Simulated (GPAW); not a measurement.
# σxx against uniaxial strain in rock-salt MgO (space group 225): C11 (GPAW, PBEsol)

```yaml
crystal:
  lattice:
    - [0.00000, 2.11095, 2.11095]
    - [2.07928, 0.00000, 2.11095]
    - [2.07928, 2.11095, 0.00000]
  atoms:
    - { symbol: Mg, position: [0.00000, 0.00000, 0.00000] }
    - { symbol: O, position: [0.50000, 0.50000, 0.50000] }
```

Method of the run: PBEsol, GPAW PAW datasets PBEsol (made by gpaw-setup) (plane waves; GPAW 25.7.0). Settings: mode = pw; ecut = 1040 eV; xc = PBEsol; kpts = 16 16 16; mesh shift (steps) = 0 0 0; occupations.name = fermi-dirac; occupations.width = 0.01 eV; nbands = -8; convergence.density = 1e-06 e/electron; convergence.energy = 1e-06 eV/electron; convergence.bands = -6; symmetry.symmorphic = false; symmetry.tolerance = 0.0005; maxiter = 120. The cell above is the first row's. The rows stretch one cube axis (x) by the strain ε and hold the other two. Stress is positive in tension. In all rows fractional positions and the k mesh are held.

```
ε (%)  σxx (GPa)
-----  ---------
-1.5       -4.84
-1.0       -3.12
-0.5       -1.50
0.0         0.02
0.5         1.45
1.0         2.79
1.5         4.06
2.0            ?
```

Task: Fit σxx against ε with a parabola, and predict the withheld value at ε = 2.0.

Result: Least squares gives σxx = 0.020 + 2.9621·ε - 0.1824·ε². Residuals (row less fit): -0.006, 0.004, 0.007, 0.000, -0.005, -0.010, 0.007; standard error 0.008 (degrees of freedom: 4). The slope at ε = 0, 2.9621 GPa per cent, gives C11 ≈ 100 × 2.9621 = 296 GPa, for the static lattice. At the withheld row, σxx = 0.020 + 2.9621 × 2.0 - 0.1824 × 2.0² = 5.215 GPa. The calculation gives 5.24 GPa, 0.025 GPa above the prediction (0.2 % of the range of σxx in the table). The row lies outside the fitted rows, so this is an extrapolation. From the scatter of the fitted rows alone, a prediction at this place has a standard error of 0.016 GPa, so the miss is 1.6 times that.

Carrying the step between the two nearest rows on in a straight line would have given 5.33, off by 0.09; series whose last step already gives the withheld value aren't shown. The reference cell has the volume at which an earlier scan in this program and functional put its minimum by a fit. The runs keep the symmetry of the cell, so they don't test it for distortions. The unstrained cell stands at a pressure of -0.02 GPa, and the constants belong to that pressure. By symmetry this strain leaves no force on the atoms; the largest in the rows is 0.000 eV/Å. Cutoffs and mesh are single choices, not tested for convergence of this quantity. Series with a scatter that would blur these digits, or in which a gap closes, are not shown. Strain series were run only where this level's volume lies within 10 % of a first guess from the measured size.
